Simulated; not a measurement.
Results of r²SCAN (plane waves, PAW) for K₂PtCl₆ (Fm-3m, No. 225, 9 atoms in the cell; start COD 2105524).

Run with plane-wave cutoff 560 eV, 6×6×6 k mesh, Fermi–Dirac smearing 0.01 eV, scalar-relativistic PAW data made under PBE.

Cell (relaxed at this level):

```cif
data_Cl24K8Pt4
_chemical_formula_sum 'Pt4 K8 Cl24'
_space_group_name_H-M_alt 'Fm-3m'
_space_group_IT_number 225
_space_group_name_Hall '-F 4 2 3'
_cell_length_a 9.80154
_cell_length_b 9.80154
_cell_length_c 9.80154
_cell_angle_alpha 90.000
_cell_angle_beta 90.000
_cell_angle_gamma 90.000
loop_
_atom_site_label
_atom_site_type_symbol
_atom_site_symmetry_multiplicity
_atom_site_Wyckoff_symbol
_atom_site_fract_x
_atom_site_fract_y
_atom_site_fract_z
_atom_site_occupancy
Pt1 Pt 4 a 0.00000 0.00000 0.00000 1
K1 K 8 c 0.25000 0.25000 0.25000 1
Cl1 Cl 24 e 0.00000 0.00000 0.23775 1
```
(The calculation used a cell of 9 atoms; values per cell refer to that cell.)

Task: Give the computed band gap and Γ–Γ gap.

Result: 
band gap: 2.05 eV
Γ–Γ gap: 3.24 eV

Note: the relaxation could not lower the start's symmetry, so a distorted cell can lie lower.

Spin–orbit coupling is not included.

The computed numbers hold no vibrational or temperature effects.
